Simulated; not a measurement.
System: interstitial Cu in rock-salt TaC (neutral cell). The step: several atoms move together, Cu the farthest; the atom moves 2.24 Å along (0.50, 0.00, 0.00) of the unit cell; the moving atom starts with neighbours 4 C at 1.96; 4 Ta at 2.29 Å and ends with 4 C at 1.96; 4 Ta at 2.29 Å. A PBE band (plane-wave PAW, a 3×3×3 k-point mesh shifted by half a step, 64 host sites, 27 SCF runs with any check of the saddle's order, static, no finite-size correction) gives a forward barrier of 2.64 eV. The saddle point's order was not checked, and it lies on a symmetry element of the cell, where a band can be held. Sites that were not tried may lie lower.

Single points at the band's start and saddle point can refine it. Rough cost of one point, in units of the band's mean SCF on the same machine:

```
Level                                                          Cost of one point
-------------------------------------------------------------  -----------------
PBE, a 4×4×4 k-point mesh shifted by half a step                         about 3
r2SCAN at 500 eV, a 3×3×3 k-point mesh shifted by half a step            under 2
```

Question: Which of these move the barrier by more than 0.1 eV, and how far does each move it?

Answer: Not one does. PBE, a 4×4×4 k-point mesh shifted by half a step: +0.03 eV; r2SCAN at 500 eV, a 3×3×3 k-point mesh shifted by half a step: -0.03 eV. Each functional is compared with PBE at the same k-points.

The program is a quantum-chemistry and plane-wave code.
